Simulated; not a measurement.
A self-consistent single point of HfC (P1, 2 atoms in the cell) with the unnamed code.

Method: PBE, PAW files (plane waves; the unnamed code).

The change in words: atoms moved at random. Reference geometry:
```
HfC
1.0
    0.00000     2.32000     2.32000
    2.32000     0.00000     2.32000
    2.32000     2.32000     0.00000
Hf C
1 1
Direct
  0.00000   0.00000   0.00000
  0.50000   0.50000   0.50000
```

Reference input (self-consistent single point, DFT, PBE, plane waves, PAW files): basis.ecutwfc = 30.9 Ry; kpoints.mp_grid.grid = 10 10 10; hamiltonian.xc = pbe; hamiltonian.pseudopotentials = {kind: paw} (an earlier, softer set of the program's PAW files); scf.occupations.method = fermi_dirac; scf.occupations.width = 0.0073 Ry. This run's input differs from it in these lines:

Unnamed-code input:
```diff
@@ -7,4 +7,4 @@
   atoms:
-    - { symbol: Hf, position: [0.000000, 0.000000, 0.000000] }
-    - { symbol: C, position: [0.500000, 0.500000, 0.500000] }
+    - { symbol: Hf, position: [-0.014416, 0.008702, 0.008999] }
+    - { symbol: C, position: [0.514416, 0.491298, 0.491001] }
 basis:
```

Output, abridged:

```
SCF iter   1: F=—  HF=-15975.666507 eV  |F-HF|=—  |Δ(HF+E_count)|=         —  Δρ=9.53e-2  dr2=3.13e0  ethr=3.10e-3  ⟨swp⟩=5.1  Hψ=42968  notcnv=0
all-band conjugate gradients solve this SCF's bands
preconditioner: auto → Kerker (q_TF=auto, 2.813 Å⁻¹)
SCF iter   2: F=—  HF=-15975.015076 eV  |F-HF|=—  |Δ(HF+E_count)|=   6.51e-1  Δρ=3.50e-2  dr2=3.15e-1  ethr=3.10e-3  ⟨swp⟩=2.3  Hψ=17998  notcnv=0  defer=1
   [... lines left out ...]
SCF iter   5: F=—  HF=-15974.956557 eV  |F-HF|=—  |Δ(HF+E_count)|=   1.28e-3  Δρ=1.67e-3  dr2=3.78e-4  ethr=3.19e-5  ⟨swp⟩=2.1  Hψ=14536  notcnv=0
SCF iter   6: F=—  HF=-15974.956568 eV  |F-HF|=—  |Δ(HF+E_count)|=   1.10e-5  Δρ=3.24e-4  dr2=2.54e-5  ethr=1.26e-6  ⟨swp⟩=3.0  Hψ=17428  notcnv=0
SCF iter   7: F=—  HF=-15974.956571 eV  |F-HF|=—  |Δ(HF+E_count)|=   3.53e-6  Δρ=8.72e-5  dr2=1.34e-6  ethr=8.46e-8  ⟨swp⟩=2.3  Hψ=17731  notcnv=0
SCF iter   8: F=-15974.956572 eV  HF=-15974.956572 eV  |F-HF|=2.69e-8  |Δ(HF+E_count)|=   5.23e-7  Δρ=1.89e-5  dr2=4.83e-8  ethr=3.33e-10  ⟨swp⟩=6.4  Hψ=64496  notcnv=0
SCF 1 converged in 8 iterations: F = -15974.956572 eV  dr2 = 4.83e-8
Free energy (F): -15974.956572 eV
Internal energy: -15974.946554 eV  (E = F + TS)
E sigma→0 (E₀):  -15974.951563 eV
Entropy (-TS):   -0.010018 eV (-5.009 meV/atom)
Fermi energy:    18.758559 eV
--- Forces (eV/Å), atoms counted from 1 ---
  atom   1  Hf    -0.62563487     0.18878700     0.19921570
  atom   2  C      0.62561930    -0.18878588    -0.19921378
--- Stress (GPa, compression-positive) ---
        3.724668       0.267219       0.281585
        0.267217       1.910220      -0.090351
        0.281583      -0.090351       1.931449
  P = ⅓ Tr σ = 2.5221 GPa (25.221 kbar)
  The stress holds the Pulay correction. Without it, at fixed plane waves, as pw.x and ABINIT print it: P = 2.3359 GPa
```

The run converged in 8 iterations. Against the reference run the free energy rises by 15.5 meV/atom, the pressure goes from 1.79 to 2.52 GPa and the largest force goes from 0.000 to 0.683 eV/Å.

The starting cell has typed, rounded lattice constants, without a prior relaxation at this level. For this run, on top of that: atoms moved at random. The unnamed code's pressure includes its estimate of the finite-basis (Pulay) stress.

Cost on one core of a shared machine: roughly 50 s.
